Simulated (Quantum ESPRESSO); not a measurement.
## A self-consistent single point of a (111) slab of KTaO3 (cut from a parent of space group no. 221; 20 atoms in the cell) with Quantum ESPRESSO

Method of the run: PBE, GBRV 1.5 ultrasoft (PBE) pseudopotentials (plane waves; Quantum ESPRESSO 7.5).

Input as run:

```fortran
&CONTROL
    calculation = 'scf',
    prefix = 'scf',
    outdir = './tmp',
    pseudo_dir = './',
    tprnfor = .true.,
    tstress = .true.,
/
&SYSTEM
    ibrav = 0,
    nat = 20,
    ntyp = 3,
    ecutwfc = 40,
    ecutrho = 320,
    occupations = 'smearing',
    smearing = 'methfessel-paxton',
    degauss = 0.0036749,
/
&ELECTRONS
    conv_thr = 1.0d-10,
    mixing_beta = 0.5,
/
ATOMIC_SPECIES
K     39.0983  k_pbe_v1.4.uspp.F.UPF
Ta   180.9479  ta_pbe_v1.uspp.F.UPF
O     15.9990  o_pbe_v1.2.uspp.F.UPF
ATOMIC_POSITIONS {crystal}
K     0.52007500    0.52007500    0.31713700
K     0.18674167    0.18674167    0.42162900
K     0.85340833    0.85340833    0.52612500
K     0.52007500    0.52007500    0.63061700
Ta    0.85340833    0.85340833    0.36938300
Ta    0.52007500    0.52007500    0.47387500
Ta    0.18674167    0.18674167    0.57837100
Ta    0.85340833    0.85340833    0.68286300
O     0.52007500    0.02007500    0.31713700
O     0.02007500    0.02007500    0.31713700
O     0.02007500    0.52007500    0.31713700
O     0.18674167    0.68674167    0.42162900
O     0.68674167    0.68674167    0.42162900
O     0.68674167    0.18674167    0.42162900
O     0.85340833    0.35340833    0.52612500
O     0.35340833    0.35340833    0.52612500
O     0.35340833    0.85340833    0.52612500
O     0.52007500    0.02007500    0.63061700
O     0.02007500    0.02007500    0.63061700
O     0.02007500    0.52007500    0.63061700
K_POINTS {automatic}
3 3 1  0 0 0
CELL_PARAMETERS {angstrom}
   5.59311734     0.00000000     0.00000000
   2.79655867     4.84378170     0.00000000
   0.00000000     0.00000000    22.07250000
```

The program printed (abridged):

```
     Message from routine setup:
     using ibrav=0 with symmetry is DISCOURAGED, use correct ibrav instead
     G-vector sticks info
     --------------------
     sticks:   dense  smooth     PW     G-vecs:    dense   smooth      PW
     Sum        2479    1237    349               389895   138047   20705

     bravais-lattice index     =            0
     lattice parameter (alat)  =      10.5695  a.u.
     unit-cell volume          =    4035.4003 (a.u.)^3
     number of atoms/cell      =           20
     number of atomic types    =            3
     number of electrons       =       160.00
     number of Kohn-Sham states=           96
     kinetic-energy cutoff     =      40.0000  Ry
     charge density cutoff     =     320.0000  Ry
     scf convergence threshold =      1.0E-10
     mixing beta               =       0.5000
     number of iterations used =            8  plain     mixing
     Exchange-correlation= SLA  PW   PBE  PBE
                           (   1   4   3   4   0   0   0)

     crystal axes: (cart. coord. in units of alat)
               a(1) = (   1.000000   0.000000   0.000000 )
               a(2) = (   0.500000   0.866025   0.000000 )
               a(3) = (   0.000000   0.000000   3.946368 )

     reciprocal axes: (cart. coord. in units 2 pi/alat)
               b(1) = (  1.000000 -0.577350  0.000000 )
               b(2) = (  0.000000  1.154701  0.000000 )
               b(3) = (  0.000000  0.000000  0.253398 )

     ./k_pbe_v1.4.uspp.F.UPF
     Pseudo is Ultrasoft + core correction, Zval =  9.0
     Using radial grid of  841 points,  6 beta functions with:
     Q(r) pseudized with  6 coefficients,  rinner =    1.500   1.500   1.500
                                                       1.500   1.500

     ./ta_pbe_v1.uspp.F.UPF
     Pseudo is Ultrasoft + core correction, Zval = 13.0
     Using radial grid of  921 points,  7 beta functions with:
   [... lines left out ...]
        15        O      tau(  15) = (   1.0301125   0.3060606   2.0762829  )
        16        O      tau(  16) = (   0.5301125   0.3060606   2.0762829  )
        17        O      tau(  17) = (   0.7801125   0.7390733   2.0762829  )
        18        O      tau(  18) = (   0.5301125   0.0173855   2.4886468  )
        19        O      tau(  19) = (   0.0301125   0.0173855   2.4886468  )
        20        O      tau(  20) = (   0.2801125   0.4503982   2.4886468  )

     number of k points=     4  Methfessel-Paxton smearing, width (Ry)=  0.0037
                       cart. coord. in units 2pi/alat
        k(    1) = (   0.0000000   0.0000000   0.0000000), wk =   0.2222222
        k(    2) = (   0.0000000   0.3849002   0.0000000), wk =   0.8888889
        k(    3) = (   0.3333333  -0.5773503   0.0000000), wk =   0.4444444
        k(    4) = (   0.3333333   0.1924501   0.0000000), wk =   0.4444444

     Dense  grid:   389895 G-vectors     FFT dimensions: (  64,  64, 240)

     Smooth grid:   138047 G-vectors     FFT dimensions: (  45,  45, 180)

     Initial potential from superposition of free atoms

     starting charge     157.9819, renormalised to     160.0000

     negative rho (up, down):  3.833E-01 0.000E+00
     Self-consistent Calculation

     iteration #  1     ecut=    40.00 Ry     beta= 0.50
     Davidson diagonalization with overlap
     ethr =  1.00E-02,  avg # of iterations =  2.0

     negative rho (up, down):  3.870E-01 0.000E+00

     total energy              =   -1175.94881133 Ry
     estimated scf accuracy    <      15.76793630 Ry

     iteration #  2     ecut=    40.00 Ry     beta= 0.50
     Davidson diagonalization with overlap
     ethr =  9.85E-03,  avg # of iterations =  9.0

     negative rho (up, down):  3.871E-01 0.000E+00

     total energy              =   -1120.66196220 Ry
     estimated scf accuracy    <    1987.54949375 Ry

     iteration #  3     ecut=    40.00 Ry     beta= 0.50
     Davidson diagonalization with overlap
     ethr =  9.85E-03,  avg # of iterations = 11.0

     negative rho (up, down):  3.883E-01 0.000E+00

     total energy              =   -1179.40132483 Ry
     estimated scf accuracy    <      49.95659996 Ry

   [... 39 blocks of this kind left out ...]

     iteration # 43     ecut=    40.00 Ry     beta= 0.50
     Davidson diagonalization with overlap
     ethr =  2.58E-13,  avg # of iterations =  6.2
     Minimization algorithm failed to find Fermi energy: reverting to bisection
     Possible cause: smearing is larger than the electronic band-gap.

     negative rho (up, down):  3.959E-01 0.000E+00

     total energy              =   -1184.18282954 Ry
     estimated scf accuracy    <          4.4E-10 Ry

     iteration # 44     ecut=    40.00 Ry     beta= 0.50
     Davidson diagonalization with overlap
     ethr =  2.58E-13,  avg # of iterations =  1.8
     Minimization algorithm failed to find Fermi energy: reverting to bisection
     Possible cause: smearing is larger than the electronic band-gap.

     negative rho (up, down):  3.959E-01 0.000E+00
     End of self-consistent calculation

          k = 0.0000 0.0000 0.0000 ( 17315 PWs)   bands (ev):

   -69.2097 -68.2590 -67.2735 -65.8921 -35.7583 -35.7583 -35.5468 -34.8666
   -34.8666 -34.8470 -33.8579 -33.8573 -33.8573 -32.5221 -32.5118 -32.5118
   -29.3231 -27.8077 -26.6131 -25.9580 -18.7290 -18.2528 -18.2528 -17.3566
   -16.9136 -16.9136 -16.2134 -15.8087 -15.8087 -14.6327 -14.2462 -14.2462
   -12.9720 -12.9720 -12.8725 -11.4915 -11.4915 -11.3856 -10.3105 -10.3105
   -10.1454  -9.5662  -9.5258  -9.5258  -6.1917  -6.0967  -6.0967  -5.1780
    -4.9615  -4.9615  -4.4596  -4.4168  -4.4168  -3.7500  -3.4897  -3.4897
    -3.0601  -2.9908  -2.9908  -2.5089  -2.4844  -2.4844  -2.1602  -2.1602
    -2.1440  -1.2134  -1.2134  -1.1235  -1.0909  -0.5679  -0.5679  -0.2194
    -0.2194   0.0135   0.0974   0.4809   0.4809   0.7808   1.1679   1.1679
     1.3175   1.3175   1.3361   1.3627   2.6235   2.6235   3.2314   3.3597
     3.3597   4.8015   4.9066   4.9066   5.4525   6.5693   6.6191   6.6349

          k = 0.0000 0.3849 0.0000 ( 17248 PWs)   bands (ev):

   -69.2097 -68.2590 -67.2735 -65.8921 -35.7585 -35.7583 -35.5470 -34.8667
   -34.8665 -34.8470 -33.8578 -33.8576 -33.8573 -32.5219 -32.5121 -32.5117
   -29.3208 -27.8050 -26.6103 -25.9564 -18.6749 -18.3686 -18.2572 -17.3111
   -17.0022 -16.9249 -16.1780 -15.8895 -15.8231 -14.5914 -14.3384 -14.2690
   -12.9116 -12.8661 -12.8130 -11.4280 -11.3781 -11.3277 -10.2456 -10.1495
   -10.1354  -9.5674  -9.4755  -9.3857  -6.1858  -6.1229  -6.0997  -5.3083
    -4.8313  -4.6204  -4.4656  -4.4029  -4.3806  -3.7492  -3.6285  -3.5759
    -3.3159  -3.1361  -2.9450  -2.9402  -2.7542  -2.4988  -2.2236  -2.0979
    -1.9813  -1.9578  -1.8447  -1.2314  -1.0789  -0.8301  -0.7860  -0.3831
    -0.3073  -0.0264   0.0750   0.4572   0.4756   0.8218   0.8763   1.1124
     1.2804   1.2961   1.6977   1.7284   2.3993   2.5530   3.3719   3.8302
     3.8416   4.8696   5.0091   5.0279   5.6468   6.2362   6.3779   6.4254

   [... 2 blocks of this kind left out ...]

     the Fermi energy is     1.2441 ev

!    total energy              =   -1184.18282955 Ry
     estimated scf accuracy    <          7.5E-12 Ry
   [... lines left out ...]
     atom    9 type  3   force =     0.02757119   -0.01591842    0.01653811
     atom   10 type  3   force =    -0.02757137   -0.01591834    0.01653855
     atom   11 type  3   force =    -0.00000016    0.03183656    0.01653811
     atom   12 type  3   force =     0.04331275   -0.02500626    0.06562572
     atom   13 type  3   force =    -0.04331236   -0.02500640    0.06562593
     atom   14 type  3   force =     0.00000032    0.05001308    0.06562572
     atom   15 type  3   force =     0.03242957   -0.01872305    0.06159853
     atom   16 type  3   force =    -0.03242905   -0.01872292    0.06159828
     atom   17 type  3   force =     0.00000014    0.03744636    0.06159853
     atom   18 type  3   force =     0.07176020   -0.04143069    0.12642312
     atom   19 type  3   force =    -0.07176039   -0.04143088    0.12642333
     atom   20 type  3   force =     0.00000007    0.08286150    0.12642312

     Total force =     0.495076     Total SCF correction =     0.000009

     negative rho (up, down):  3.959E-01 0.000E+00
          total   stress  (Ry/bohr**3)                   (kbar)     P=       14.72
   0.00014849  -0.00000000   0.00000000           21.84       -0.00        0.00
  -0.00000000   0.00014849   0.00000000           -0.00       21.84        0.00
   0.00000000   0.00000000   0.00000320            0.00        0.00        0.47

   JOB DONE.
```

The run converged in 44 iterations.

The starting cell comes from a database of computed structures (which also holds hypothetical and non-ambient phases and stackings), without a prior relaxation at this level. The slab is cut from that crystal, and its faces are unrelaxed. Its lattice was rescaled in the plane by a random factor within 2.5 % of one. Spin polarisation is off. The two faces of this cut differ, and no dipole correction was used. Forces in this geometry exceed 1 eV/Å.

Cost on one core of a shared machine: roughly 20 min.
